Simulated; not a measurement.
Start of a relaxation of rock-salt TiN (1 1 0) on tetragonal HfO2 (1 0 0), half a monolayer of Al at both interfaces (film strained to the substrate, started from cuts of the bulks and a machine-learned relaxation), prepared with a machine-learned potential:

```
CELL_PARAMETERS angstrom
      5.26406     0.00000     0.04224
      0.00000     7.20873     0.08547
      0.22796     3.64239    28.95787
ATOMIC_POSITIONS crystal
  Hf 0.48347 0.24017 0.04858
  Hf 0.55079 0.77624 0.04418
  Hf 0.98250 0.98646 0.09873
  Hf 0.03946 0.46556 0.10653
  O  0.74075 0.03048 0.03876
  O  0.65181 0.50515 0.02412
  O  0.26899 0.98232 0.04889
  O  0.14536 0.41578 0.03908
  O  0.77319 0.24671 0.10066
  O  0.87021 0.71814 0.08543
  O  0.27335 0.20435 0.11059
  O  0.37226 0.63899 0.10041
  Hf 0.53573 0.19824 0.16539
  Hf 0.46811 0.68504 0.16858
  Hf 0.02432 0.89902 0.22830
  Hf 0.95916 0.41939 0.22561
  O  0.63860 0.93577 0.14506
  O  0.73027 0.46252 0.16223
  O  0.13558 0.85925 0.16087
  O  0.22958 0.42199 0.17108
  O  0.86030 0.15199 0.20765
  O  0.75874 0.67916 0.22419
  O  0.35626 0.07481 0.22381
  O  0.25842 0.63673 0.23300
  Hf 0.45090 0.11667 0.29191
  Hf 0.51474 0.62976 0.28864
  Hf 0.94488 0.85849 0.34631
  Hf 0.01100 0.33442 0.35268
  O  0.71215 0.89630 0.28594
  O  0.62514 0.36652 0.27036
  O  0.21547 0.85401 0.29446
  O  0.11904 0.28974 0.28601
  O  0.74328 0.10810 0.35028
  O  0.83983 0.58542 0.33231
  O  0.24989 0.06953 0.35722
  O  0.34388 0.50198 0.34861
  Hf 0.49319 0.06299 0.41554
  Hf 0.42894 0.53982 0.42025
  Hf 0.94695 0.76112 0.46329
  Hf 0.92395 0.30194 0.47287
  O  0.64594 0.79437 0.40448
  O  0.70174 0.32990 0.41040
  O  0.12875 0.73075 0.40283
  O  0.19716 0.28003 0.41975
  O  0.80001 0.02811 0.46099
  O  0.69853 0.53080 0.47496
  O  0.28795 0.91879 0.47079
  O  0.18648 0.51227 0.47744
  N  0.45414 0.18475 0.62821
  N  0.10147 0.52485 0.62799
  N  0.77638 0.85498 0.62815
  N  0.94049 0.15954 0.67997
  N  0.60222 0.49232 0.67986
  N  0.27144 0.82553 0.68018
  N  0.76503 0.79469 0.73358
  N  0.43053 0.13049 0.73261
  N  0.09897 0.46049 0.73261
  N  0.25817 0.76530 0.78518
  N  0.92396 0.09981 0.78598
  N  0.59303 0.42940 0.78591
  N  0.08350 0.39894 0.83867
  N  0.75197 0.73489 0.83811
  N  0.42030 0.06838 0.83869
  N  0.56924 0.37604 0.89079
  N  0.24913 0.70582 0.88991
  N  0.92192 0.03053 0.89179
  Ti 0.60574 0.99073 0.68230
  Ti 0.27095 0.32662 0.67910
  Ti 0.93628 0.65833 0.68223
  Ti 0.77630 0.35186 0.63407
  Ti 0.43567 0.68654 0.63189
  Ti 0.11831 0.02120 0.63175
  Ti 0.92419 0.59684 0.78520
  Ti 0.59271 0.93311 0.78505
  Ti 0.25856 0.26513 0.78502
  Ti 0.09976 0.96255 0.73334
  Ti 0.76468 0.29477 0.73358
  Ti 0.43012 0.62754 0.73338
  Ti 0.24560 0.20623 0.88530
  Ti 0.90814 0.53821 0.88609
  Ti 0.58513 0.87591 0.88553
  Ti 0.41858 0.56822 0.83615
  Ti 0.08561 0.90236 0.83644
  Ti 0.75131 0.23445 0.83942
  Al 0.62563 0.05162 0.58412
  Al 0.94378 0.71196 0.58432
  Al 0.26876 0.93528 0.53638
  Al 0.06898 0.83863 0.93538
  Al 0.95506 0.51472 0.98808
  Al 0.40130 0.51273 0.93389
```

Method: PBE (plane waves to 420 eV, PAW). No spin–orbit coupling; the runs are not spin-polarised. Its k-point mesh 5×4×1, Fermi–Dirac width 0.05 eV.

Held fixed: cell quantities a, b, gamma; free forces relaxed under 0.04 eV/Å.

Task: What does it relax into, and how much energy is released?

Result: The energy falls by 2.170 eV, and the end has space group P1.

```
CELL_PARAMETERS angstrom
      5.26415     0.00174    -0.02834
     -0.00024     7.20418     0.27004
     -0.15455     4.38823    28.38929
ATOMIC_POSITIONS crystal
  Hf 0.39457 0.29913 0.04372
  Hf 0.45529 0.83883 0.03866
  Hf 0.90227 0.03707 0.09527
  Hf 0.95871 0.51406 0.10482
  O  0.64845 0.08905 0.03409
  O  0.56508 0.57974 0.01961
  O  0.17778 0.04581 0.04356
  O  0.05996 0.47314 0.03479
  O  0.69370 0.29594 0.09716
  O  0.78853 0.77163 0.08101
  O  0.19561 0.25118 0.10850
  O  0.28895 0.69221 0.09758
  Hf 0.46580 0.23493 0.16458
  Hf 0.40006 0.72091 0.16787
  Hf 0.96657 0.92180 0.22944
  Hf 0.90313 0.44180 0.22774
  O  0.56907 0.97534 0.14497
  O  0.66131 0.49893 0.16127
  O  0.06634 0.89575 0.16020
  O  0.16044 0.45606 0.17084
  O  0.79835 0.17848 0.20872
  O  0.70436 0.70134 0.22562
  O  0.29766 0.09948 0.22526
  O  0.20562 0.65826 0.23430
  Hf 0.40189 0.12662 0.29578
  Hf 0.46746 0.63865 0.29214
  Hf 0.90719 0.85425 0.35165
  Hf 0.97962 0.33208 0.36053
  O  0.66025 0.90532 0.28975
  O  0.56918 0.38000 0.27128
  O  0.16569 0.86215 0.29731
  O  0.06825 0.30128 0.28977
  O  0.70543 0.10938 0.35444
  O  0.80614 0.58498 0.33477
  O  0.21070 0.06288 0.36278
  O  0.31411 0.49541 0.35352
  Hf 0.48037 0.05501 0.42047
  Hf 0.40699 0.52428 0.43001
  Hf 0.92515 0.73166 0.47136
  Hf 0.91435 0.27169 0.48468
  O  0.62099 0.78092 0.40942
  O  0.68683 0.31895 0.41833
  O  0.09820 0.70587 0.40899
  O  0.18502 0.26267 0.42906
  O  0.78992 0.00155 0.46834
  O  0.68085 0.50319 0.48488
  O  0.28812 0.88254 0.47575
  O  0.16747 0.48482 0.48868
  N  0.49104 0.19092 0.62305
  N  0.14642 0.52699 0.62331
  N  0.81685 0.86223 0.62212
  N  0.99023 0.15238 0.67588
  N  0.65291 0.48441 0.67648
  N  0.31932 0.82071 0.67526
  N  0.82471 0.77701 0.73149
  N  0.49145 0.11163 0.73000
  N  0.15660 0.44413 0.73030
  N  0.32721 0.73891 0.78217
  N  0.99538 0.07062 0.78349
  N  0.65953 0.40439 0.78341
  N  0.16178 0.36346 0.83740
  N  0.83084 0.69617 0.83836
  N  0.49983 0.03023 0.83709
  N  0.66256 0.32286 0.88873
  N  0.33620 0.65563 0.89422
  N  0.00524 0.99041 0.89042
  Ti 0.65371 0.98225 0.67816
  Ti 0.32109 0.32142 0.67285
  Ti 0.98751 0.65249 0.67864
  Ti 0.81767 0.35433 0.62908
  Ti 0.47213 0.68929 0.62612
  Ti 0.16113 0.02724 0.62346
  Ti 0.99342 0.57003 0.78574
  Ti 0.66237 0.90267 0.78519
  Ti 0.32717 0.23705 0.78310
  Ti 0.15824 0.94608 0.72825
  Ti 0.82327 0.27815 0.73027
  Ti 0.49085 0.61308 0.72828
  Ti 0.33256 0.15982 0.88434
  Ti 0.99186 0.49099 0.88898
  Ti 0.67539 0.82793 0.88740
  Ti 0.49570 0.53399 0.83557
  Ti 0.16451 0.86158 0.83609
  Ti 0.83184 0.19532 0.84011
  Al 0.66343 0.07796 0.57654
  Al 0.96120 0.70969 0.57858
  Al 0.28629 0.94905 0.53333
  Al 0.18225 0.81404 0.93819
  Al 0.85646 0.56466 0.98595
  Al 0.49406 0.42919 0.93554
```
